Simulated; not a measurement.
A 64-atom cell of B on the C site + B on the C site in diamond, charge −2, off equilibrium (a step of a relaxation). Level of theory: PBE, PAW (plane waves to 420 eV). 2×2×2 shifted k-points, no spin polarisation. The relaxation began from the geometry relaxed at the charge before, with small random moves.

```
64
Lattice="7.143 0.000 0.000 0.000 7.143 0.000 0.000 0.000 7.143" Properties=species:S:1:pos:R:3 pbc="T T T"
B     -0.075    -0.043    -0.032
C     -0.039     1.794     1.837
B      0.929     0.935     0.928
C      0.910     2.658     2.676
C      1.787    -0.052     1.829
C      1.809     1.774    -0.018
C      2.717     0.865     2.693
C      2.668     2.696     0.856
C     -0.006     0.001     3.535
C     -0.021     1.777     5.375
C      0.923     0.869     4.467
C      0.881     2.680     6.269
C      1.790    -0.041     5.341
C      1.784     1.752     3.586
C      2.704     0.891     6.272
C      2.684     2.676     4.458
C      0.037     3.555     0.000
C     -0.005     5.314     1.796
C      0.890     4.452     0.857
C      0.875     6.225     2.667
C      1.783     3.543     1.756
C      1.806     5.355    -0.042
C      2.676     4.466     2.675
C      2.708     6.229     0.870
C      0.003     3.574     3.578
C     -0.008     5.325     5.332
C      0.892     4.462     4.460
C      0.939     6.232     6.196
C      1.783     3.577     5.347
C      1.788     5.357     3.573
C      2.691     4.464     6.250
C      2.682     6.254     4.462
C      3.557     0.006    -0.031
C      3.580     1.773     1.748
C      4.445     0.919     0.895
C      4.469     2.674     2.676
C      5.373     0.023     1.788
C      5.345     1.823     0.013
C      6.224     0.874     2.701
C      6.277     2.681     0.912
C      3.581    -0.002     3.570
C      3.579     1.789     5.350
C      4.470     0.896     4.462
C      4.463     2.689     6.253
C      5.390     0.009     5.348
C      5.351     1.780     3.573
C      6.209     0.921     6.255
C      6.254     2.689     4.461
C      3.573     3.576    -0.005
C      3.581     5.356     1.783
C      4.466     4.457     0.891
C      4.460     6.253     2.679
C      5.352     3.575     1.788
C      5.330     5.377    -0.003
C      6.253     4.457     2.680
C      6.259     6.208     0.915
C      3.568     3.568     3.569
C      3.573     5.361     5.361
C      4.465     4.463     4.465
C      4.494     6.271     6.232
C      5.361     3.569     5.361
C      5.358     5.358     3.569
C      6.270     4.436     6.243
C      6.234     6.233     4.447
```

### Question
Which atoms (counted from 1) feel the largest forces, and how much energy is released by the end of this relaxation?

### Answer

```json
[
 {"atom": "B1", "Fx": "3.00", "Fy": "0.96", "Fz": "0.55", "size (eV/Å)": "3.20"},
 {"atom": "B3", "Fx": "-1.38", "Fy": "-1.99", "Fz": "-0.14", "size (eV/Å)": "2.43"},
 {"atom": "C28", "Fx": "-2.05", "Fy": "-0.74", "Fz": "0.70", "size (eV/Å)": "2.29"},
 {"atom": "C15", "Fx": "-1.21", "Fy": "0.26", "Fz": "-1.81", "size (eV/Å)": "2.19"},
 {"atom": "C54", "Fx": "1.31", "Fy": "-1.42", "Fz": "0.79", "size (eV/Å)": "2.09"},
 {"atom": "C12", "Fx": "1.36", "Fy": "-0.89", "Fz": "-1.28", "size (eV/Å)": "2.06"}
]
```
Relaxation lowers the energy by 1.07 eV.
